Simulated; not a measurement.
```
CELL_PARAMETERS angstrom
     -0.02096     2.58701     2.60989
      2.58701    -0.02096     2.60989
      2.56605     2.56605     0.00000
ATOMIC_POSITIONS crystal
  Mg 0.00000 0.00000 0.00000
  S  0.50000 0.50000 0.50000
```

Computed with r2SCAN with spin-orbit coupling, rigid bands (plane waves, PAW). Condition of this run: uniaxial stress along [110] of 2 GPa (compression positive) (the target of the relaxation). Geometry: cell and atoms relaxed with r2SCAN, then loaded as said.

Question: What conductivity effective mass do dilute electrons have at 300 K?

Answer: 0.39 (x), 0.39 (y), 0.33 (z) mₑ.

Question: Predict the conductivity mass of dilute holes at 300 K along x, y and z (n e² τ/σ, with the diagonal elements of σ).

Answer: 0.93 (x), 0.93 (y), 1.11 (z) mₑ. x and y aren't principal axes here: σ has a large positive xy element, so holes are much lighter along the stress axis [110] than along [1-10].

Question: And the band gap?

Answer: 3.38 eV at this level; semilocal functionals usually fall short of the measured gap.

Rigid bands, one relaxation time for all states, no polarons.
